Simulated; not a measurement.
Cell and atoms of liquid or glassy (it is in mid-quench) B$_{24}$O$_{36}$: The frame is taken from the quench, at a set temperature of 990 K (mean kinetic temperature of the ramp that ends there 1135 K), run with the CHGNet potential and a short-range wall. O atoms were pushed apart under 1.9 Å during the dynamics, to hinder bonds among them. The volume is set by the preparation, not predicted. It is a model cell: composition and starting density were chosen by hand, and all elements were melted together. The stretch lasted under a few ps.

```
B2O3
1.0
    9.00301     0.00000     0.00000
    0.00000     9.00301     0.00000
    0.00000     0.00000     9.00301
B O
24 36
Direct
  0.09618   0.86043   0.69062
  0.44758   0.21183   0.88035
  0.39918   0.94865   0.54496
  0.73459   0.19402   0.13138
  0.03700   0.60504   0.23765
  0.19823   0.58974   0.68374
  0.11268   0.82115   0.11718
  0.96549   0.43317   0.57484
  0.81532   0.54783   0.77878
  0.86000   0.85381   0.03267
  0.29122   0.15890   0.36558
  0.51437   0.61718   0.29803
  0.52239   0.34301   0.29634
  0.73001   0.83531   0.79231
  0.90221   0.93784   0.50670
  0.57856   0.99984   0.04391
  0.64078   0.88193   0.53922
  0.79313   0.67707   0.25129
  0.35961   0.45701   0.89878
  0.92527   0.34340   0.96566
  0.38070   0.77432   0.07026
  0.03128   0.19526   0.43835
  0.14848   0.41235   0.07984
  0.27918   0.03975   0.76114
  0.28323   0.46712   0.02548
  0.96193   0.84605   0.61274
  0.37546   0.94521   0.68945
  0.99800   0.91363   0.08265
  0.16468   0.24475   0.38188
  0.94439   0.30167   0.51352
  0.12240   0.73432   0.23456
  0.47586   0.35996   0.86921
  0.77675   0.90278   0.91547
  0.40707   0.23176   0.29792
  0.64751   0.67031   0.31785
  0.85433   0.51452   0.63770
  0.11483   0.49823   0.60204
  0.08095   0.32207   0.97747
  0.68712   0.03175   0.14852
  0.65354   0.31410   0.20785
  0.55132   0.10564   0.94019
  0.11871   0.00650   0.74142
  0.39899   0.67881   0.18968
  0.05570   0.46053   0.19285
  0.86614   0.46283   0.88261
  0.24538   0.83535   0.00721
  0.50003   0.87224   0.04022
  0.84724   0.22601   0.04239
  0.91235   0.62565   0.32175
  0.46829   0.48274   0.34758
  0.98832   0.03695   0.44334
  0.82431   0.72829   0.11126
  0.49538   0.84755   0.47433
  0.32625   0.16548   0.80914
  0.65343   0.92614   0.69812
  0.33186   0.04607   0.46222
  0.73232   0.67563   0.80496
  0.75738   0.91711   0.44537
  0.15592   0.73420   0.73033
  0.30480   0.53249   0.77325
```

Method: PBE, scalar-relativistic without spin-orbit coupling (plane waves to 420 eV, PAW). Sampling: the zone centre alone; Fermi-Dirac width 0.1 eV; no spin polarisation.

Question: What static pressure (without the ions' kinetic part) does the frame have on this sampling and cutoff?

Answer: -0.89 GPa

Question: Give the DFT forces beside those of the CHGNet potential, and the mean absolute difference of the components.

Answer: 
| atom | Fx | Fy | Fz | Fx CHGNet | Fy CHGNet | Fz CHGNet |
|---|---|---|---|---|---|---|
| B1 | -2.64 | 1.93 | -0.04 | -2.05 | 1.58 | -0.19 |
| B2 | 2.99 | -1.72 | 0.73 | 2.91 | -1.42 | 1.11 |
| B3 | 1.06 | -1.99 | -0.73 | 1.05 | -1.71 | -1.06 |
| B4 | -3.21 | -0.95 | 1.28 | -2.84 | -1.08 | 1.48 |
| B5 | 0.19 | 0.54 | 1.65 | -0.32 | 0.12 | 1.41 |
| B6 | -1.29 | 0.54 | 2.55 | -0.79 | 0.64 | 2.19 |
| B7 | 2.68 | 2.14 | -3.74 | 2.34 | 2.19 | -3.60 |
| B8 | 2.39 | 3.06 | 1.90 | 2.32 | 2.85 | 1.80 |
| B9 | -1.35 | 3.12 | -2.29 | -1.09 | 2.76 | -1.95 |
| B10 | 0.70 | 0.24 | 1.38 | 0.81 | 0.23 | 0.85 |
| B11 | 2.56 | 1.47 | 1.98 | 2.02 | 1.05 | 1.22 |
| B12 | -2.62 | 0.87 | -3.53 | -2.81 | 0.99 | -3.07 |
| B13 | -1.53 | -0.93 | -1.66 | -1.57 | -1.39 | -1.27 |
| B14 | -0.96 | -2.39 | 0.06 | -0.54 | -2.40 | 0.28 |
| B15 | -1.29 | -1.30 | 0.42 | -1.19 | -1.18 | 0.42 |
| B16 | -0.39 | -0.60 | 0.24 | -0.38 | -0.20 | 0.11 |
| B17 | -1.09 | 0.84 | 0.18 | -0.78 | 0.66 | -0.17 |
| B18 | -2.42 | 0.48 | 0.07 | -2.34 | 0.51 | 0.05 |
| B19 | -0.98 | 0.13 | -3.62 | -0.91 | 0.65 | -3.17 |
| B20 | -0.41 | -0.80 | 0.26 | -0.16 | -0.70 | 0.01 |
| B21 | 0.83 | 2.99 | 1.81 | 0.37 | 2.20 | 1.27 |
| B22 | -0.68 | -1.57 | 1.52 | -0.53 | -1.54 | 1.04 |
| B23 | 0.63 | 0.60 | -2.37 | 0.73 | -0.02 | -2.21 |
| B24 | -3.49 | -3.18 | -1.97 | -3.32 | -3.18 | -1.75 |
| O25 | -0.75 | -0.44 | 2.63 | -0.60 | -0.15 | 2.61 |
| O26 | -1.10 | 0.04 | -0.67 | -1.26 | -0.06 | -0.59 |
| O27 | -0.27 | -0.50 | 1.71 | -0.29 | -0.57 | 1.87 |
| O28 | -1.01 | 0.09 | -1.47 | -0.80 | -0.03 | -1.05 |
| O29 | -1.25 | -1.86 | -0.52 | -1.22 | -1.70 | 0.05 |
| O30 | 0.00 | -2.39 | -1.54 | 0.02 | -2.13 | -1.28 |
| O31 | 0.08 | -2.23 | 0.34 | 0.14 | -1.97 | 0.53 |
| O32 | 0.40 | 0.57 | 1.45 | 0.43 | 0.34 | 1.24 |
| O33 | 2.30 | 1.14 | 1.23 | 2.01 | 0.96 | 1.31 |
| O34 | 1.57 | 0.36 | -0.51 | 1.83 | 0.70 | -0.46 |
| O35 | 3.89 | 0.50 | -1.00 | 3.63 | 0.45 | -1.04 |
| O36 | -0.39 | -0.53 | -1.49 | -0.39 | -0.47 | -1.51 |
| O37 | -1.76 | -1.66 | -1.88 | -2.01 | -1.59 | -1.77 |
| O38 | -1.69 | 0.22 | -0.24 | -1.94 | 0.05 | -0.29 |
| O39 | 0.66 | 3.06 | 0.35 | 0.63 | 3.02 | 0.35 |
| O40 | -0.42 | -0.53 | 0.86 | -0.63 | -0.60 | 0.68 |
| O41 | -1.70 | 3.60 | -1.40 | -1.62 | 3.05 | -1.38 |
| O42 | 3.31 | -0.50 | 0.34 | 3.03 | -0.25 | 0.42 |
| O43 | 1.18 | -0.45 | 0.40 | 1.26 | -0.04 | 0.26 |
| O44 | 1.42 | 1.18 | -0.34 | 1.71 | 1.37 | -0.25 |
| O45 | 1.67 | -4.30 | 4.91 | 1.40 | -3.97 | 4.54 |
| O46 | -1.10 | -1.87 | 3.52 | -0.69 | -1.85 | 3.33 |
| O47 | -0.21 | -1.38 | 0.09 | -0.10 | -1.22 | 0.14 |
| O48 | 0.97 | 1.95 | -1.42 | 0.76 | 2.01 | -1.41 |
| O49 | -0.61 | -1.29 | 1.86 | -0.38 | -1.07 | 1.73 |
| O50 | 1.08 | -2.54 | 0.04 | 1.21 | -2.30 | -0.09 |
| O51 | 2.34 | 5.37 | -1.71 | 2.23 | 5.04 | -1.54 |
| O52 | -1.55 | -0.39 | -0.47 | -1.62 | -0.24 | -0.34 |
| O53 | 2.41 | 1.04 | 2.01 | 2.16 | 1.06 | 2.14 |
| O54 | -0.94 | 2.15 | 1.24 | -1.03 | 1.99 | 0.88 |
| O55 | 0.59 | -1.98 | -3.16 | 0.38 | -1.79 | -3.16 |
| O56 | -2.75 | 2.34 | -2.68 | -2.40 | 2.13 | -2.33 |
| O57 | 0.15 | 0.48 | -0.84 | 0.01 | 0.79 | -0.85 |
| O58 | 0.26 | -0.65 | 1.75 | 0.17 | -0.57 | 1.84 |
| O59 | 1.90 | -1.50 | -0.40 | 1.47 | -1.30 | -0.26 |
| O60 | 1.66 | -0.63 | 0.88 | 1.59 | -0.70 | 0.90 |
(forces in eV/Å)
Mean absolute difference 0.204 eV/Å against an r.m.s. DFT component of 1.76 eV/Å.
